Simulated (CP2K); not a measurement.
**Short convergence ladders for Na (Im-3m, 1 atom in the cell)**

```yaml
crystal:
  lattice:
    - [3.70771, 0.00000, 0.00000]
    - [-1.23591, 3.49567, 0.00000]
    - [-1.23591, -1.74783, 3.02734]
  atoms:
    - { symbol: Na, position: [0.00000, 0.00000, 0.00000] }
```

Base method: PBE, GPW, DZVP-MOLOPT-SR-GTH basis, GTH-PBE potentials (GTH_POTENTIALS) run with CP2K.

Base settings: CUTOFF = 950 Ry; REL_CUTOFF = 50 Ry; SMEAR/METHOD = FERMI_DIRAC; ELECTRONIC_TEMPERATURE = 1160.45 K; KPOINTS/SCHEME = MONKHORST-PACK 4 4 4; GAMMA_CENTERED = T; XC_FUNCTIONAL = PBE; Na/BASIS_SET = DZVP-MOLOPT-SR-GTH; Na/POTENTIAL = GTH-PBE-q9; METHOD = GPW.

Core times come from one kind of shared machine, to one figure; runs under 30 s give none.

**The setting basis**

Level: DFT PBE, GPW, GTH-PBE potentials. The DZVP-MOLOPT-SR-GTH row uses those of GTH_POTENTIALS at a CUTOFF of 950 Ry, the other rows those of POTENTIAL_UZH at 1000 Ry, so steps to and from that row are not the basis's alone.

Moved along: CUTOFF, Na/BASIS_SET.

The second cell is the first with its lattice scaled by 0.98.

The mesh stays at the base's, so the ladder's end is converged at best in this setting alone.

The sets are ordered by size and need not be nested.

Only quantities that move along the ladder and can be compared are tabulated.

```tsv
basis (functions)	energy of the compressed cell less the first (meV/atom)	pressure (GPa)
DZVP-MOLOPT-PBE-GTH-q9 (9)	4.60	0.09
DZVP-MOLOPT-SR-GTH (9)	5.30	0.12
TZVP-MOLOPT-PBE-GTH-q9 (10)	3.76	0.04
TZV2P-MOLOPT-PBE-GTH-q9 (18)	3.24	0.01
```

Coarsest basis (functions) that holds the energy of the compressed cell less the first within 1 meV/atom: not settled: the last two steps still differ by 0.52 meV/atom, over half the tolerance, so the ladder does not show it.

Coarsest basis (functions) that holds the pressure within 0.1 GPa of the last step, with all finer ones: TZVP-MOLOPT-PBE-GTH-q9 (10); the step before, which also has the other potential file and cutoff, is off by 0.11 GPa.

**The setting rel cutoff**

The second cell is the first with its lattice scaled by 0.98.

The mesh stays at the base's, so the ladder's end is converged at best in this setting alone.

Only quantities that move along the ladder and can be compared are tabulated.

| REL_CUTOFF | free energy less the last step's (meV/atom) | energy of the compressed cell less the first (meV/atom) | pressure (GPa) |
|---|---|---|---|
| 10 Ry | -1108.62 | 158.17 | 10.64 |
| 20 Ry | -42.05 | 14.91 | 0.85 |
| 30 Ry | -0.22 | 5.43 | 0.13 |
| 40 Ry | -0.14 | 5.36 | 0.13 |
| 100 Ry | 0.00 | 5.30 | 0.12 |

Coarsest REL_CUTOFF that holds the free energy within 5 meV/atom of the last step, with all finer ones: 30 Ry; the step before is off by 42 meV/atom.

Coarsest REL_CUTOFF that holds the pressure within 0.05 GPa of the last step, with all finer ones: 30 Ry; the step before is off by 0.73 GPa.

Coarsest REL_CUTOFF that holds the energy of the compressed cell less the first within 0.5 meV/atom of the last step, with all finer ones: 30 Ry; the step before is off by 9.6 meV/atom.

**The relaxed cell against the cutoff**

In this ladder: EXTRAPOLATION = USE_GUESS; MAX_FORCE = 0.00039; RMS_FORCE = 0.00026; EXTERNAL_PRESSURE = 0 GPa.

The mesh stays at the base's, so the ladder's end is converged at best in this setting alone.

Only quantities that move along the ladder and can be compared are tabulated.

| CUTOFF | relaxed volume (Å³/atom) | relaxation steps | core time / last (rough) |
|---|---|---|---|
| 660 Ry | 40.166 | 5 | 0.6 |
| 810 Ry | 40.076 | 5 | 0.4 |
| 950 Ry | 39.896 | 5 | 0.9 |
| 1140 Ry | 39.978 | 5 | 0.5 |
| 1420 Ry | 39.507 | 5 | 1 |
| 1900 Ry | 39.464 | 5 | 1 |

Coarsest CUTOFF that holds the relaxed volume within 0.197 Å³/atom of the last step, with all finer ones: 1420 Ry; the step before is off by 0.51 Å³/atom.

At the lowest cutoff the cell relaxes to a volume 1.8 % larger than at the highest.

On the base run: the starting cell has typed, rounded lattice constants, without a prior relaxation at this level. Its lattice was rescaled by up to half a per cent. Values carry the incompleteness of an atom-centred basis. Without a gap this mesh is coarse (it stands for a supercell whose shortest vector is 15 Å).

Left out of this page: 2 runs of the series stopped by limits of time or memory; 2 runs of the series outside the window shown, repeating another row's setting, or not comparable.
